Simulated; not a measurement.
Consider the energy of the reaction as written. Reaction: 2 cell B + H2 (gas) → cell A. A negative value means that the right-hand side lies lower.

Cell A: a slab of Al (fcc, Fm-3m) cut along (111), 16 atoms, oblique cell of 5.71 × 2.86 Å (14.1 Å²), symmetry P2/m within 0.02 Å, 15.9 Å thick under 15 Å of vacuum, in-plane vectors held at the crystal's; planes from bottom to top: H | Al2 × 7 | H; added, foreign or displaced atoms, above the top plane and below the bottom plane: two times H bound to 3 Al at 1.92–1.93 Å; spin state with PBE: run without spin, k-point mesh 9×18×1.
```
Al7H
1.0
    5.71423     0.00000     0.00000
    1.42856     2.47433     0.00000
    0.00000     0.00000    31.09476
Al H
14 2
Direct
  0.01148   0.98852   0.27533
  0.16172   0.33828   0.35092
  0.82872   0.67128   0.42452
  0.00000   0.00000   0.50000
  0.17128   0.32872   0.57548
  0.83828   0.66172   0.64908
  0.98852   0.01148   0.72467
  0.49127   0.00873   0.27528
  0.66471   0.33529   0.34809
  0.33373   0.66627   0.42512
  0.50000   0.00000   0.50000
  0.66627   0.33373   0.57488
  0.33529   0.66471   0.65191
  0.50873   0.99127   0.72472
  0.16994   0.33006   0.75507
  0.83006   0.66994   0.24493
```

Cell B: a slab of Al (fcc, Fm-3m) cut along (111), 7 atoms, hexagonal cell of 2.86 Å (7.1 Å²), symmetry P-3m1 within 0.02 Å, 14.0 Å thick under 16 Å of vacuum, in-plane vectors held at the crystal's; planes from bottom to top: Al × 7; all atoms within 0.5 Å of the crystal's sites, in a cell too small to show a reconstruction; spin state with PBE: run without spin, k-point mesh 18×18×1.
```
Al
1.0
    2.85711     0.00000     0.00000
    1.42856     2.47433     0.00000
    0.00000     0.00000    29.99694
Al
7
Cartesian
  0.00000   0.00000   7.99840
  1.42856   0.82478  10.34865
  2.85711   1.64955  12.66225
  0.00000   0.00000  14.99847
  1.42856   0.82478  17.33468
  2.85711   1.64955  19.64828
  0.00000   0.00000  21.99853
```

Reference: an isolated H2 molecule (singlet) in a box of 11 × 11 × 13 Å.

Plane-wave PAW calculations with the program, its PAW set soft_1, cutoff 420 eV, 500 eV for r2SCAN. The structures are at rest with PBE, within the held lattices; other levels are single points on them. Neutral cells; Fermi-Dirac smearing of at most 0.10 eV in the solids, energies taken to zero width. The lattices are those relaxed with PBE, so at other levels the solids can be strained, which adds to the spread. A dispersion term (D3(BJ), or D4 for r2SCAN) was computed beside these levels and is taken off wherever the name lacks it. Space groups of crystals are read within 0.01 Å. Static lattices, no vibrational contributions. No structure search was made; lower ones may exist. Values are for these cell sizes. Cell A has symmetry P2/m within 0.02 Å and got no random move, so less symmetric positions, which may lie lower, weren't tried.

### Question
What value does PBE give?

### Answer
0.52 eV, for 2 cell B + H2 (gas) → cell A.

### Question
List the value at the remaining levels and say how far they part.

### Answer
```csv
Functional,value (eV),less PBE
r2SCAN,0.49,-0.03
```

The levels shown span only 0.03 eV, too little to tell them apart.
